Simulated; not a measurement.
A structure of (Zn,Sn)N alloy cell SnZnN2 (wurtzite start) off equilibrium:

```yaml
crystal:
  lattice:
    - [6.82483, 0.00089, -0.00001]
    - [0.00077, 5.90811, 0.00020]
    - [-0.00001, 0.00019, 5.52123]
  atoms:
    - { symbol: Zn, position: [0.98949, 0.34091, 0.99285] }
    - { symbol: Zn, position: [0.50947, 0.32765, 0.98832] }
    - { symbol: Sn, position: [0.24225, 0.82853, 0.98845] }
    - { symbol: Zn, position: [0.76012, 0.83850, 0.99252] }
    - { symbol: Sn, position: [0.24402, 0.17268, 0.50577] }
    - { symbol: Sn, position: [0.75570, 0.16194, 0.51043] }
    - { symbol: Sn, position: [0.50653, 0.67023, 0.50560] }
    - { symbol: Zn, position: [0.99207, 0.66112, 0.51111] }
    - { symbol: N, position: [0.99957, 0.33573, 0.37220] }
    - { symbol: N, position: [0.49989, 0.33282, 0.37440] }
    - { symbol: N, position: [0.25006, 0.83344, 0.37851] }
    - { symbol: N, position: [0.75172, 0.83203, 0.37203] }
    - { symbol: N, position: [0.25179, 0.16948, 0.88123] }
    - { symbol: N, position: [0.74969, 0.16499, 0.88123] }
    - { symbol: N, position: [0.50057, 0.66537, 0.88094] }
    - { symbol: N, position: [0.99706, 0.66459, 0.87239] }
```

All values below come from PBE (plane waves to 420 eV, PAW). Scalar-relativistic, without spin–orbit coupling. Its k-point mesh 3×4×4, Fermi–Dirac width 0.01 eV.

Question: What forces act on the atoms (eV/Å, in the order given), and what is the pressure?

Answer: 
```tsv
atom	Fx	Fy	Fz
Zn1	0.042	0.015	0.035
Zn2	-0.095	0.076	0.073
Sn3	-0.046	-0.022	0.156
Zn4	-0.119	-0.139	0.095
Sn5	-0.011	0.060	-0.010
Sn6	0.095	-0.015	0.009
Sn7	0.081	-0.135	-0.084
Zn8	0.024	0.026	-0.120
N9	-0.123	-0.022	-0.148
N10	0.064	0.193	-0.127
N11	-0.020	0.006	-0.241
N12	0.078	-0.007	-0.140
N13	-0.092	-0.035	0.116
N14	0.116	0.107	0.076
N15	0.077	-0.048	0.116
N16	-0.071	-0.060	0.193
```

Pressure: 0.77 GPa.
